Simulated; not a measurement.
The starting structures come from a database of crystals and need not be the phases stable at ambient conditions.

Here is the system:

```xyz
2
Lattice="2.9507 0.0000 0.0000 0.0000 2.9507 0.0000 0.0000 0.0000 3.4537" Properties=species:S:1:pos:R:3 pbc="T T T"
Mn     0.0000     0.0000     0.0000
Pt     1.4754     1.4754     1.7269
```

Space group of this cell: P4/mmm. The cell is taken as given; by PBE its mean pressure is 0.9 GPa.

Signs of the converged moments (0: under 0.4 μB), in the order of the atoms: + +.

The collinear ferromagnetic order is imposed and was not compared with others; real MnPt of this structure type is an antiferromagnet, so the anisotropy is that of a hypothetical ferromagnetic state. The moments are laid along axes of the conventional cell, in Cartesian components: c = (0.00, 0.00, 1.00); a = (1.00, 0.00, 0.00); a+b = (0.71, 0.71, 0.00). Mesh 18×18×14, Fermi-Dirac width 0.05 eV; energies are free energies at that width, and shape anisotropy is left out.

Estimate the easy direction and the energies of the other directions that PBE with self-consistent spin-orbit coupling returns for this system.

Lowest: c. E(a) − E(c) = 1.6 meV a cell (8.6 MJ/m³); E(a+b) − E(c) = 1.6 meV a cell (8.4 MJ/m³).
